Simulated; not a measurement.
# Point defect H interstitial in orthorhombic SnSe

All values below come from PBE-D3(BJ), PAW (plane waves to 420 eV). Cell: 72 sites, 1×3×3 repeats of a cell of 8 atoms; final energies on a 2×2×2 shifted mesh. Site at the start: void with 3Se2Sn nearest. Finite-size correction: monopole term and site-potential alignment. Dielectric constants: PBE linear response of the host. Host gap at this level: 0.42 eV. These values are not converged in cell size to better than tenths of an eV. Levels are measured in PBE's own, too narrow, gap. Spin–orbit coupling is left out, which matters for these heavy elements. Each state is the lowest found from its start.

The name describes the start; the neighbours show where the atoms ended.

Charges with a result: +1, 0, −1. Others weren't obtained, and one of them could lie lower, also by skipping a charge.

| charge | moment (μB) | point group | largest move off a lattice site (Å) | neighbours of the last H atom of the defect at the end (Å) | image correction with alignment (eV) |
|---|---|---|---|---|---|
| +1 | not spin-polarised | Cs | 0.53 | Se 1.50, Sn 2.52, Se 2.80, Se 2.80, Sn 3.14, Sn 3.14, Sn 3.15 | 0.05 |
| 0† | 1.0 | – | 0.32 | Se 1.53, Sn 2.50, Se 2.73, Se 2.74, Sn 3.02, Sn 3.10, Sn 3.11 | 0.00 |
| −1† | not spin-polarised | – | 0.26 | Se 1.55, Sn 2.44, Se 2.72, Se 2.72, Sn 2.99, Sn 3.11, Sn 3.11 | 0.01 |

† Not settled in this cell, so no level is given: charge 0: carriers not clearly localised, level within 0.1 eV of a band edge or past it; charge −1: carriers not clearly localised, level within 0.1 eV of a band edge or past it.

Point groups are those of the whole cell at tolerances of 0.03 and 0.1 Å ("near" where only the looser one holds); none is given for unsettled states.

No other site or start that was run ended lower by more than 0.1 eV.

Flagged in the runs: a host whose relaxation on this sampling wasn't shown to rest, a strain field that reaches the edge of the cell.
